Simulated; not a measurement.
Consider a (11-20) superlattice of 3 layers of AlP and 3 of MgS (both in the wurtzite type), in-plane lattice that of AlP; the cell holds Al6P6Mg6S6 (AlP and MgS held in this type, which need not be the stable form).

Level of theory: PBE (plane waves to 420 eV, PAW). Scalar-relativistic, without spin–orbit coupling; PBE gaps are too small against experiment. Its k-point mesh 4×4×2, Fermi–Dirac width 0.01 eV.

Predict its period and gap.

period: 12.11 Å
in-plane lattice vector: 6.733 Å
strain of bulk MgS held on this lattice, in plane and along the normal: -4.12 and -1.71 %, then +3.40 %
PBE gap of the superlattice over the mesh and listed points off it: 2.42 eV
